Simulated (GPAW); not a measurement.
Worked example: self-consistent single point of CdSe (P6_3mc, 12 atoms in the cell) in GPAW.

Level of theory: PBE, GPAW PAW datasets PBE (gpaw-data 1.0.1) (plane waves; GPAW).

```
CdSe
1.0
    4.32052     0.00000     0.00000
   -2.16026     3.74167     0.00000
    0.00000     0.00000    21.20059
Cd Se
6 6
Direct
  0.00000   0.00000   0.00000
  0.00000   0.00000   0.50000
  0.66667   0.33333   0.83325
  0.33333   0.66667   0.33325
  0.66667   0.33333   0.16650
  0.33333   0.66667   0.66650
  0.00000   0.00000   0.87460
  0.00000   0.00000   0.37460
  0.66667   0.33333   0.70785
  0.33333   0.66667   0.20785
  0.66667   0.33333   0.04150
  0.33333   0.66667   0.54150
```

Reference input (self-consistent single point, DFT PBE, plane waves, GPAW PAW datasets PBE (gpaw-data 1.0.1)): mode = pw; ecut = 550 eV; xc = PBE; kpts = 6 6 1; mesh shift (steps) = 0 0 0; occupations.name = fermi-dirac; occupations.width = 0.1 eV; nbands = -20; symmetry.symmorphic = false; symmetry.tolerance = 0.0005; maxiter = 100. This run's input differs from it in these lines:

```diff
@@ -1,2 +1,3 @@
 from ase import Atoms
+from ase.dft.kpoints import monkhorst_pack
 from ase.units import GPa
@@ -24,5 +25,6 @@
             xc='PBE',
-            kpts={'size': (6, 6, 1), 'gamma': True},
+            kpts=monkhorst_pack((6, 6, 1)) + [0, 0, 0.5 / 1],
             occupations=FermiDirac(0.1),
-            nbands=-20,
+            nbands=-8,
+            convergence={'bands': -6},
             symmetry={'symmorphic': False, 'tolerance': 0.0005},
```

The program printed (abridged):

```
     iter     time        total  log10-change:
                         energy   eigst   dens
iter:   1 --:--:--   -36.178349   -0.39
iter:   2 --:--:--   -35.733130   -1.64  -1.17
iter:   3 --:--:--   -34.122445   -1.17  -1.21
iter:   4 --:--:--   -34.151993   -2.26  -1.60
iter:   5 --:--:--   -34.290813   -1.96  -1.67
iter:   6 --:--:--   -34.105784   -2.52  -2.10
iter:   7 --:--:--   -34.106855   -4.00  -2.69
iter:   8 --:--:--   -34.095856c  -3.25  -2.72
iter:   9 --:--:--   -34.096602c  -4.29  -3.21
iter:  10 --:--:--   -34.095681c  -4.53  -3.23
iter:  11 --:--:--   -34.095708c  -5.44  -3.33
iter:  12 --:--:--   -34.096071c  -4.97  -3.50
iter:  13 --:--:--   -34.095728c  -4.69  -3.56
iter:  14 --:--:--   -34.095689c  -6.12  -3.86
iter:  15 --:--:--   -34.095689c  -7.49c -4.21c
Converged after 15 iterations.

Dipole moment: (0.000000, -0.000000, -11.208153) |e|*Ang

Energy contributions relative to reference atoms: (reference = -1309659.902802)

Kinetic:       +115.203587
Potential:     -104.520335
External:        +0.000000
XC:             -45.077922
Entropy (-ST):   -0.000145
Local:           +0.299054
SIC:             +0.000000
--------------------------
Free energy:    -34.095761
Extrapolated:   -34.095689

Showing only first 2 kpts
 Kpt  Band  Eigenvalues  Occupancy
  0    52      3.36228    1.99968
  0    53      3.36228    1.99968
  0    54      5.03829    0.00065
  0    55      5.03829    0.00065

  1    52      3.24159    1.99990
  1    53      3.24159    1.99990
  1    54      5.46982    0.00001
  1    55      5.46982    0.00001

Fermi level: 4.23547

Gap: 1.676 eV
Transition (v -> c):
   [... lines left out ...]
  6 Se    0.00000    0.00000    0.03471
  7 Se   -0.00000   -0.00000    0.03471
  8 Se   -0.00000   -0.00000    0.05380
  9 Se    0.00000    0.00000    0.05380
 10 Se    0.00000    0.00000    0.00575
 11 Se   -0.00000   -0.00000    0.00575

Stress tensor:
    -0.011192     0.000000    -0.000000
     0.000000    -0.011192     0.000000
    -0.000000     0.000000    -0.009633
Stress (GPa, Voigt): [-1.7932 -1.7932 -1.5434  0.     -0.      0.    ]
```

The run converged in 15 iterations. GPAW prints stress with tension positive. Against the reference run the free energy falls by 2.6 meV/atom, the pressure moves little (1.72 to 1.71 GPa) and the largest force moves little (0.056 to 0.054 eV/Å). The printed gap of 1.676 eV is too wide, since the shifted mesh misses Γ, where the band edges lie: the reference run, whose mesh includes Γ, gives 0.588 eV. The full log also holds: “Note: your k-points are not as symmetric as your crystal!”.

The starting cell was generated: these elements placed on a structure prototype, without a prior relaxation; it need not be a known phase or ordering of this composition. Its lattice was rescaled by a random factor within 2.5 % of one.

Cost on one core of a shared machine: roughly 90 s.
